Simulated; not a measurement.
```yaml
crystal:
  lattice:
    - [4.04958, 0.00000, 0.00000]
    - [-2.02479, 3.50704, 0.00000]
    - [0.00000, 0.00000, 59.65724]
  atoms:
    - { symbol: Al, position: [0.33333, 0.66667, 0.99985] }
    - { symbol: P, position: [0.33333, 0.66667, 0.04003] }
    - { symbol: Al, position: [0.66667, 0.33333, 0.05226] }
    - { symbol: P, position: [0.66667, 0.33333, 0.09247] }
    - { symbol: Ga, position: [0.33333, 0.66667, 0.10505] }
    - { symbol: As, position: [0.33333, 0.66667, 0.14693] }
    - { symbol: Ga, position: [0.66667, 0.33333, 0.16099] }
    - { symbol: As, position: [0.66667, 0.33333, 0.20283] }
    - { symbol: Ga, position: [0.33333, 0.66667, 0.21692] }
    - { symbol: As, position: [0.33333, 0.66667, 0.25877] }
    - { symbol: Ga, position: [0.66667, 0.33333, 0.27285] }
    - { symbol: As, position: [0.66667, 0.33333, 0.31470] }
    - { symbol: Ga, position: [0.33333, 0.66667, 0.32879] }
    - { symbol: As, position: [0.33333, 0.66667, 0.37064] }
    - { symbol: Ga, position: [0.66667, 0.33333, 0.38472] }
    - { symbol: As, position: [0.66667, 0.33333, 0.42657] }
    - { symbol: Ga, position: [0.33333, 0.66667, 0.44066] }
    - { symbol: As, position: [0.33333, 0.66667, 0.48251] }
    - { symbol: Ga, position: [0.66667, 0.33333, 0.49659] }
    - { symbol: As, position: [0.66667, 0.33333, 0.53845] }
    - { symbol: Ga, position: [0.33333, 0.66667, 0.55253] }
    - { symbol: As, position: [0.33333, 0.66667, 0.59439] }
    - { symbol: Ga, position: [0.66667, 0.33333, 0.60847] }
    - { symbol: As, position: [0.66667, 0.33333, 0.65033] }
    - { symbol: Ga, position: [0.33333, 0.66667, 0.66441] }
    - { symbol: As, position: [0.33333, 0.66667, 0.70627] }
    - { symbol: Ga, position: [0.66667, 0.33333, 0.72035] }
    - { symbol: As, position: [0.66667, 0.33333, 0.76221] }
    - { symbol: Ga, position: [0.33333, 0.66667, 0.77629] }
    - { symbol: As, position: [0.33333, 0.66667, 0.81814] }
    - { symbol: Ga, position: [0.66667, 0.33333, 0.83223] }
    - { symbol: As, position: [0.66667, 0.33333, 0.87408] }
    - { symbol: Ga, position: [0.33333, 0.66667, 0.88816] }
    - { symbol: As, position: [0.33333, 0.66667, 0.93000] }
    - { symbol: Ga, position: [0.66667, 0.33333, 0.94412] }
    - { symbol: As, position: [0.66667, 0.33333, 0.98593] }
```

Calculation: PBE (plane waves to 420 eV, PAW). Spin–orbit coupling is left out; PBE gaps are too small against experiment. Its k-point mesh 9×9×1, Fermi–Dirac width 0.01 eV.

Q: This cell holds two materials in layers. Name them, and give its gap.

A: A (0001) superlattice of 2 layers of AlP and 16 of GaAs (both in the wurtzite type), in-plane lattice that of GaAs; the cell holds Al2P2Ga16As16 (AlP and GaAs held in this type, which need not be the stable form).
```
Quantity                                                                               Result
----------------------------------------------------------------------  ---------------------
strain of bulk AlP held on this lattice, in plane and along the normal  +4.16 %, then -1.87 %
PBE gap of the superlattice over the mesh and listed points off it                    0.29 eV
```
